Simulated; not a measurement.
The reference is Pd in the fcc (Cu type) structure (space group Fm-3m, No. 225; a = 3.9453 Å; relaxed with 0.1 eV smearing). Axes: x, y, z lie along the cube axes.

The values are results of DFT with PBE, PAW potentials and a 420 eV plane-wave cutoff, no spin-orbit coupling, earlier PAW set, not measurements.

Strains are applied to the cell and any free atomic positions relax.

One change was made to it. Results:

| quantity | base | after |
|---|---|---|
| energy relative to the base (free energy F) | 0 meV/atom | +9.7 meV/atom |
| shortest interatomic distance | 5.272 bohr | 5.144 bohr |
| pressure (mean of the normal stresses, compression positive) | 0.0 GPa | 0.0 GPa |

### Question
Which change produced these results?
(A) uniaxial strain ε_xx = −0.25 %
(B) uniaxial strain ε_xx = −2.45 %
(C) strain tensor (xx, yy, zz, yz, xz, xy) = (+1.15, +0.94, −1.79, +2.03, −1.06, +0.58) %
(D) strain tensor (xx, yy, zz, yz, xz, xy) = (−0.15, −1.08, −0.98, −0.58, +0.01, +0.24) %

### Answer
C, strain tensor (xx, yy, zz, yz, xz, xy) = (+1.15, +0.94, −1.79, +2.03, −1.06, +0.58) %. For comparison, the energy relative to the base in the other runs: strain tensor (xx, yy, zz, yz, xz, xy) = (−0.15, −1.08, −0.98, −0.58, +0.01, +0.24) % gives +4.8 meV/atom; uniaxial strain ε_xx = −0.25 % gives +0.1 meV/atom; uniaxial strain ε_xx = −2.45 % gives +6.1 meV/atom.

No phonon test of stability was made. The final runs are not spin-polarised.
